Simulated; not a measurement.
# A computed series for NbSi2: element substitutions

The reference is NbSi₂ (space group P6_222, No. 180; a = 4.767 Å, c = 6.576 Å).

Each row replaces one element on all its sites; cell and atoms are relaxed.

Method: PBEsol (plane waves to 420 eV, PAW, no spin-orbit coupling).

```csv
case,c/a ratio,volume per atom
base,1.379,14.38 Å³
Si → Ag,1.514,17.15 Å³
Nb → Tl,0.990,22.94 Å³
Nb → Ta,1.379,14.30 Å³
```

Whether these cells are dynamically stable was not tested. As relaxed here, NbAg2 and TlSi2 are hypothetical phases, not in the database extracts checked. The final runs are not spin-polarised. An odd electron count without spin: NbAg2, NbSi2, TlSi2 and TaSi2. TlSi2 changed shape or symmetry markedly on relaxing and may have left the parent's structure type. NbAg2 has a high density of states at the Fermi level and may be magnetic at this level.

The program is a quantum-chemistry and plane-wave code.
